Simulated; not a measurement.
Consider this model of molten Si24O48C. The frame is taken from the liquid, at a set temperature of 3500 K (mean kinetic temperature of the stretch 3953 K), run with the CHGNet potential and a short-range wall. O atoms were pushed apart under 1.9 Å during the dynamics, to hinder bonds among them. The volume is set by the preparation, not predicted. It is a model cell: composition and starting density were chosen by hand, and all elements were melted together. The stretch lasted under a few ps.

```
CO48Si24
1.0
   10.31487     0.00000     0.00000
    0.00000    10.31487     0.00000
    0.00000     0.00000    10.31487
Si O C
24 48 1
Direct
  0.72345   0.32155   0.73886
  0.34102   0.04284   0.52336
  0.12358   0.88144   0.23472
  0.10928   0.71718   0.66232
  0.18329   0.97260   0.76675
  0.24916   0.81115   0.38864
  0.66532   0.88642   0.87030
  0.49901   0.62326   0.53836
  0.21998   0.26676   0.48074
  0.69668   0.13303   0.01354
  0.47846   0.83918   0.65455
  0.09379   0.62723   0.09102
  0.50172   0.50941   0.24487
  0.51054   0.70834   0.00443
  0.77498   0.23138   0.42296
  0.21650   0.42475   0.72677
  0.94484   0.30351   0.14769
  0.91941   0.88670   0.71988
  0.55469   0.28267   0.21134
  0.23702   0.37338   0.22425
  0.46112   0.46865   0.80890
  0.97805   0.04722   0.43740
  0.97333   0.43095   0.88208
  0.28515   0.87356   0.00850
  0.51619   0.56591   0.39873
  0.41345   0.38090   0.22706
  0.22328   0.82846   0.75563
  0.40061   0.74226   0.48000
  0.58702   0.40493   0.73141
  0.83507   0.18804   0.09368
  0.02689   0.98033   0.79472
  0.60023   0.22626   0.34714
  0.93511   0.97169   0.56565
  0.75631   0.86126   0.74143
  0.82487   0.08352   0.37791
  0.75081   0.20042   0.87093
  0.35313   0.19248   0.47519
  0.85953   0.88218   0.20521
  0.77160   0.26090   0.60016
  0.90578   0.32389   0.32942
  0.19083   0.38467   0.38290
  0.39568   0.54988   0.66690
  0.17930   0.95690   0.09914
  0.07615   0.55926   0.90351
  0.11425   0.55734   0.67741
  0.53055   0.62637   0.13162
  0.23680   0.02149   0.62679
  0.66736   0.72698   0.92281
  0.85077   0.41889   0.79427
  0.32067   0.41180   0.85207
  0.21804   0.71651   0.00641
  0.45931   0.87514   0.02231
  0.52574   0.88523   0.78969
  0.10707   0.71597   0.47965
  0.24742   0.31744   0.62043
  0.03252   0.95104   0.33444
  0.62783   0.42673   0.21448
  0.72088   0.98857   0.99326
  0.28533   0.99846   0.89786
  0.95773   0.73952   0.66602
  0.09004   0.34689   0.80848
  0.21330   0.51501   0.16263
  0.90347   0.40509   0.06709
  0.97816   0.84809   0.02040
  0.50140   0.98964   0.58352
  0.10930   0.16734   0.45720
  0.46204   0.57958   0.90980
  0.57949   0.17337   0.10746
  0.10555   0.31684   0.14785
  0.28231   0.95387   0.39786
  0.04970   0.72821   0.21808
  0.60067   0.73483   0.58158
  0.90548   0.85556   0.10238
```

These are PBE, scalar-relativistic without spin-orbit coupling (plane waves to 420 eV, PAW) values and carry that method's errors. Sampling: the zone centre alone; Fermi-Dirac width 0.1 eV; no spin polarisation.

**Question.** What static pressure (without the ions' kinetic part) does the frame have on this sampling and cutoff?

**Answer.** -1.38 GPa

**Question.** List the forces that the calculation returns.

**Answer.** 
| atom | Fx | Fy | Fz |
|---|---|---|---|
| Si1 | 3.34 | -1.11 | 2.75 |
| Si2 | 5.72 | -0.52 | -2.02 |
| Si3 | 0.57 | -2.89 | -2.53 |
| Si4 | 3.21 | -2.67 | -4.00 |
| Si5 | 1.37 | 2.53 | 2.44 |
| Si6 | -0.47 | -8.67 | 3.59 |
| Si7 | 0.17 | -2.93 | 0.30 |
| Si8 | -3.43 | 1.32 | 1.33 |
| Si9 | -1.56 | 1.55 | -0.72 |
| Si10 | 5.82 | 5.90 | -0.33 |
| Si11 | 1.52 | 0.60 | -4.66 |
| Si12 | 4.23 | -0.44 | -1.10 |
| Si13 | 2.87 | 6.43 | 0.97 |
| Si14 | 2.76 | -0.09 | -3.00 |
| Si15 | 0.16 | 0.81 | -2.11 |
| Si16 | -3.92 | 1.12 | 2.06 |
| Si17 | 0.68 | -9.82 | 9.67 |
| Si18 | -2.17 | 1.18 | -4.70 |
| Si19 | 2.32 | 0.83 | 2.46 |
| Si20 | -4.03 | 1.36 | 0.88 |
| Si21 | -1.51 | 1.74 | -3.64 |
| Si22 | -0.84 | 2.38 | 1.85 |
| Si23 | 3.37 | 0.54 | 1.74 |
| Si24 | -0.21 | 0.33 | -1.08 |
| O25 | 0.51 | -3.18 | -3.44 |
| O26 | -3.29 | -2.79 | -0.69 |
| O27 | -1.89 | -7.29 | -2.49 |
| O28 | -3.78 | 1.93 | -0.47 |
| O29 | 0.34 | -0.88 | 1.23 |
| O30 | 0.16 | -0.90 | 1.06 |
| O31 | -0.59 | -0.26 | 0.27 |
| O32 | 2.58 | -0.60 | 2.66 |
| O33 | 0.15 | -0.73 | 2.43 |
| O34 | 3.91 | 2.48 | 0.98 |
| O35 | 1.20 | 1.65 | 1.80 |
| O36 | -3.15 | 1.64 | -2.09 |
| O37 | 2.80 | -2.48 | -1.48 |
| O38 | -1.20 | -1.08 | -2.97 |
| O39 | -0.62 | -0.13 | -2.57 |
| O40 | -2.22 | -1.41 | -0.51 |
| O41 | 1.94 | 0.25 | -2.17 |
| O42 | 2.58 | -0.14 | -1.25 |
| O43 | 0.12 | -0.89 | 2.86 |
| O44 | -2.97 | 0.53 | 4.27 |
| O45 | 3.10 | -1.02 | 0.44 |
| O46 | -1.28 | -0.69 | 3.48 |
| O47 | -2.57 | 0.81 | 3.20 |
| O48 | -2.68 | 2.37 | 2.34 |
| O49 | -3.62 | -0.45 | -1.48 |
| O50 | 0.17 | -1.45 | -1.27 |
| O51 | 1.37 | 2.74 | 0.98 |
| O52 | -2.47 | -4.05 | 0.73 |
| O53 | 1.05 | 1.17 | 3.70 |
| O54 | 4.28 | 2.96 | 1.62 |
| O55 | -0.31 | 1.71 | 2.23 |
| O56 | 0.48 | 0.50 | -0.97 |
| O57 | 1.47 | -1.67 | -1.31 |
| O58 | -1.41 | -5.67 | -2.65 |
| O59 | -1.71 | -0.53 | -1.56 |
| O60 | -1.47 | 2.22 | 2.72 |
| O61 | -0.50 | -0.36 | 0.08 |
| O62 | -0.32 | 2.86 | -0.78 |
| O63 | -2.35 | 11.31 | -10.67 |
| O64 | 1.37 | -0.82 | -5.23 |
| O65 | -4.35 | 0.04 | -1.71 |
| O66 | -4.89 | -3.91 | -0.51 |
| O67 | 1.43 | 3.49 | 2.37 |
| O68 | -1.71 | -0.22 | -1.79 |
| O69 | 0.43 | -2.78 | 0.31 |
| O70 | 2.90 | 5.76 | 2.15 |
| O71 | 0.91 | -1.05 | -2.27 |
| O72 | -0.22 | -0.42 | 2.01 |
| C73 | -3.67 | 1.97 | 6.31 |
(forces in eV/Å)
